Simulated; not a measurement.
Cd, response to strain

Take Cd in the hcp (Mg type) structure (space group P6_3/mmc, No. 194; a = 3.029 Å, c = 5.759 Å; relaxed with 0.1 eV smearing) as the base. Axes: x lies along a and z along c of the hexagonal cell.

Strains are applied to the cell and any free atomic positions relax.

Level of theory: Kohn–Sham DFT with the PBE functional, run with PAW and 420 eV plane waves, without spin-orbit coupling.

Notes on the quantities. energy relative to the base: free energy F.

```csv
uniaxial strain ε_zz (%),energy relative to the base (meV/atom)
0,0.0
0.5,0.1
1,0.3
1.5,0.6
2,?
2.5,1.6
3,2.3
```

Task: Fit ΔE = Aε² + Bε³ (ε in %) to the rows shown and predict the withheld row.

Result: Least squares on the printed values gives A = 0.282 and B = -0.0093 meV/atom (largest residual 0.0 meV/atom); this predicts 1.1 meV/atom, and the run gives 1.0 meV/atom, in agreement.

No phonon test of stability was made.
